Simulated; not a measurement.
Mg: energy against strain

Mg (hcp, P6_3/mmc, 22.538 Å³/atom at rest, c along z) under a strain ε along a direction in the basal plane (axis x), the other axes held. PBEsol in a plane-wave DFT program (PAW, default set), 420 eV, 21×21×11 Γ-centred mesh, Fermi-Dirac smearing 0.10 eV; ions are relaxed within the symmetry of each cell, but at strains of ±0.50 % they stayed at their unstrained fractional positions.

Here s stands for strain and y for E less E0.

| strain (%) | E less E0 (meV/atom) |
|---|---|
| -3.00 | ? |
| -1.50 | 1.05 |
| -1.00 | 0.44 |
| -0.50 | 0.10 |
| 0.00 | 0.00 |
| 0.50 | 0.16 |
| 1.00 | 0.53 |
| 1.50 | 1.14 |

Problem. Fit y against s with a parabola, and predict the withheld value at s = -3.00.

Solution. Least squares gives y = 0.004 + 0.0364·s + 0.4843·s². Residuals (row less fit): 0.011, -0.012, -0.007, -0.004, 0.017, 0.005, -0.008; standard error 0.013 (degrees of freedom: 4). Twice the quadratic coefficient over the volume, 2 × 0.4843 meV × 10⁴ × 0.1602 / 22.538 Å³, is the elastic constant C11 = 69 ± 0.8 GPa. At the withheld row, y = 0.004 + 0.0364 × (-3.0) + 0.4843 × (-3.0)² = 4.253 meV/atom. The calculation gives 4.54 meV/atom, 0.287 meV/atom above the prediction (6.3 % of the range of y in the table). The row lies outside the fitted rows, so this is an extrapolation. From the scatter of the fitted rows alone, a prediction at this place has a standard error of 0.051 meV/atom, so the miss is 5.6 times that.

One order more, fitted to all 13 runs of the series, follows each within 0.01, so the miss is the next term of a smooth law. In a metal these values are sensitive to mesh and smearing; energies are taken to zero smearing, stresses follow the free energy. Rows are the converged runs of the series near zero and its far end; series whose fitted rows scatter by over a few per cent of the range, as at a crossing or softening among them, aren't shown in this form. Most that stay on the fit to the last digits aren't either.
